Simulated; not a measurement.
Start from Ge2Sb2Te5 (space group P-3m1, No. 164; a = 4.294 Å, c = 17.636 Å).

(Cell as relaxed with PBE.)

Levels (PAW, earlier PAW set): PBE (420 eV, no spin-orbit coupling); PBEsol (420 eV, no spin-orbit coupling).

Each level relaxes its own structure.

```tsv
base	PBE	PBEsol
volume per atom	31.28 Å³	28.96 Å³
lattice parameter a	4.294 Å	4.224 Å
band gap	0.53 eV	0.14 eV
```

The change: cell and atoms relaxed at a pressure of 2.1 GPa.

```
quantity              PBE    PBEsol
---------------  --------  --------
volume per atom  29.25 Å³  27.75 Å³
c/a ratio           3.988     3.972
```

PBE's volume per atom lies 1.507 Å³ above PBEsol's (5.4 %); PBE's c/a ratio lies 0.0154 above PBEsol's. Neither level is exact; PBEsol is the comparison here, not a measurement.

Spin-orbit coupling, missing from the scalar runs, can matter with Sb and Te. Load acts through the strain it causes; cell and atoms are relaxed under it. Stability against distortions was not tested. The final runs are not spin-polarised. The zero or small gap of Ge2Sb2Te5 under pressure 2.1 GPa and Ge2Sb2Te5 can change with the level of theory.
